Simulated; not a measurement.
**Pressure series in BaZrO3**

Consider BaZrO3 in the cubic perovskite structure (space group Pm-3m, No. 221; a = 4.2272 Å).

Cell and atoms are relaxed at each pressure.

Levels (PAW): PBE (420 eV, no spin-orbit coupling); PBEsol (420 eV, without spin-orbit coupling).

The base cell above is that of PBE; each level relaxes its own structures.

```tsv
case	volume per atom, PBE	volume per atom, PBEsol
pressure −2 GPa	15.32 Å³	14.80 Å³
pressure −1 GPa	15.21 Å³	14.70 Å³
pressure 3 GPa	14.82 Å³	14.36 Å³
pressure 7 GPa	14.48 Å³	14.05 Å³
pressure 15 GPa	13.90 Å³	13.52 Å³
pressure 30 GPa	13.06 Å³	12.75 Å³
pressure 50 GPa	12.24 Å³	11.98 Å³
pressure 75 GPa	11.48 Å³	11.27 Å³
pressure 100 GPa	10.89 Å³	10.71 Å³
```

PBE lies above PBEsol in every row, by 0.18 Å³ to 0.52 Å³. They put the cases in the same order.

Load acts through the strain it causes; cell and atoms are relaxed under it. No phonon test of stability was made. No other phases were tried under pressure.
